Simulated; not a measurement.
ZnS under load (space group R3m), r2SCAN with spin-orbit coupling, rigid bands. Condition of this run: uniaxial stress along [111] of 3 GPa (compression positive) (the target of the relaxation). Band gap 2.71 eV, N_c = 2.38e18 cm⁻³ and N_v = 1.93e19 cm⁻³ at 300 K, direction-averaged conductivity masses of 0.210 mₑ (electrons) and 0.579 mₑ (holes). Take k_BT = 0.02585 eV.

**Question.** A film of it is 8 nm thick. Estimate the confinement energies in an infinite well.

**Answer.** ħ²π²/(2m t²) = 0.376 eV·nm²/(m/mₑ × t²) gives 28.0 meV for electrons and 10.1 meV for holes, so the gap would widen to about 2.75 eV. Finite barriers and nonparabolic bands lower this, and with several valleys or bands the heaviest mass along the normal sets the lowest level, not this average.

**Question.** Find the intrinsic carrier density and the intrinsic Fermi level.

**Answer.** n_i = √(N_c N_v) exp(−E_g/2k_BT) = 6.78e18 × exp(−52.41) = 1.2e-4 cm⁻³. The level lies (k_BT/2) ln(N_v/N_c) = 27 meV from mid-gap (positive towards the conduction band). Each 0.1 eV added to the gap lowers n_i by a factor of 6.9.

**Question.** What thermal injection velocity √(2k_BT/πm) limits a ballistic channel?

**Answer.** 1.17e7 cm/s for electrons and 7.07e6 cm/s for holes, a ratio of √(m_h/m_e) = 1.66, for dilute carriers and the averaged masses. Under this stress holes are much lighter along [111] than across it, so their velocity depends strongly on the channel's direction.

Rigid bands with the computed gap; masses take one relaxation time for all states. Geometry: cell and atoms relaxed with PBEsol.
